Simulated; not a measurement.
rock salt NaI, (001) cell, strained to KCl (held in plane at the lattice of KCl): strain -2.30 and -2.30 % in plane, +1.27 % along the normal after relaxing.

```yaml
crystal:
  lattice:
    - [4.51134, 0.00000, 0.00000]
    - [0.00000, 4.51134, 0.00000]
    - [0.00000, 0.00000, 6.61300]
  atoms:
    - { symbol: Na, position: [0.00000, 0.00000, 0.00000] }
    - { symbol: I, position: [0.50000, 0.50000, 0.00000] }
    - { symbol: Na, position: [0.50000, 0.50000, 0.50000] }
    - { symbol: I, position: [0.00000, 0.00000, 0.50000] }
```

Values marked by level come from PBE (plane waves to 420 eV, PAW); r2SCAN (plane waves to 500 eV, PAW); PBE with spin-orbit coupling (plane waves to 420 eV, PAW); HSE06 (plane waves to 420 eV, PAW). Geometries and values that name no level are of the first. Values not marked SOC have no spin–orbit coupling; PBE gaps are too small against experiment. Its k-point mesh 7×7×5, Fermi–Dirac width 0.01 eV. HSE06 ran on meshes of its own (5×5×3); its edges and gaps are taken over the mesh and over extra points off it, mostly where PBE has its edges.

All levels ran on one geometry.

| level | mesh | gap (eV) | valence edge over the mean potential (eV) | conduction edge (eV) |
|---|---|---|---|---|
| PBE | 7×7×5 | 3.64 | -1.16 | 2.49 |
| r2SCAN | 7×7×5 | 4.43 | -1.49 | 2.95 |
| HSE06 | 5×5×3 | 4.67 | -1.85 | 2.82 |
| PBE+SOC | 7×7×5 | 3.32 | -0.83 | 2.49 |
